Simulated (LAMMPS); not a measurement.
Pressure dependence of C (diamond structure) at 2400 K, from the crystal.

Model: classical MD, pair style tersoff, file SiC_1994.tersoff (LAMMPS).

```tsv
P (GPa)	state	volume	coordination number
0	crystal; no diffusion seen in 30 ps	5.8426 ± 0.0004 Å³/atom	4.00 (counted to 2.02 Å)
2	crystal; no diffusion seen in 30 ps	5.8135 ± 0.0003 Å³/atom	4.00 (counted to 2.02 Å)
5	crystal; no diffusion seen in 30 ps	5.7708 ± 0.0003 Å³/atom	4.00 (counted to 1.98 Å)
```

Caution: in nature this polymorph isn't the stable one over the whole range of temperature at this pressure, and short runs keep a crystal in its starting form.

Caution: a run this short can hold a crystal over, or a liquid under, the potential's own melting point, which these runs don't give.

Caution (row 2): enthalpy drifts somewhat during the constant-pressure average, though the crystal keeps its structure.

Estimate the isothermal bulk modulus at zero pressure. A parabola P(ln V) through the three points gives −dP/d ln V = 400 GPa at zero pressure.

States go by the mean squared displacement: a species diffuses where it passes 1.5 Å², still rises and gives D over 1e-6 cm²/s; a crystal has left its structure where atoms lie 0.35 Å off their sites on average or a cubic box changes its shape by 3 %, or the axial ratios of another lie 8 % off the starting cell's, which the potential's own relaxation can also do.

Errors shown are sampling errors alone.
